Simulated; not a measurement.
## MoS₂ (P6₃/mmc, No. 194, 6 atoms in the cell; start mp-1018809)

These are r²SCAN (PAW) values and carry that method's errors.

Settings: plane-wave cutoff 500 eV, 18×18×4 k mesh (along the axes of the cell as run), Fermi–Dirac smearing 0.05 eV, no spin polarisation, scalar-relativistic PAW data made under PBE.

Stacking: Mo lies above Mo in neighbouring layers (as in 2H-NbS₂). This is not natural 2H-MoS₂ (molybdenite), which has the same space group but Mo above S.

Cell (relaxed at this level):

```xyz
6
Lattice="3.1853 0.0000 0.0000 -1.5926 2.7585 0.0000 0.0000 0.0000 13.2021" Properties=species:S:1:pos:R:3 pbc="T T T"
Mo     0.0000     0.0000     3.3005
Mo     0.0000     0.0000     9.9016
S      0.0000     1.8390     4.8528
S      1.5926     0.9195     8.3493
S      1.5926     0.9195    11.4539
S      0.0000     1.8390     1.7482
```

For MoS₂ (P6₃/mmc, No. 194, 6 atoms in the cell; start mp-1018809), the band gap is 1.19 eV (on the SCF k mesh).

Note: the relaxation could not lower the start's symmetry, so the cell can be a saddle point above a distorted one; the cell has widely spaced layers and the level no dispersion term, so their spacing and the moduli can rest on weak binding.

Spin–orbit coupling is not included.

Static lattice: no zero-point or thermal effects.

It cost very roughly 2.8 core-minutes of CPU time.

A start named mp-… is a Materials Project structure, which need not be a measured phase.
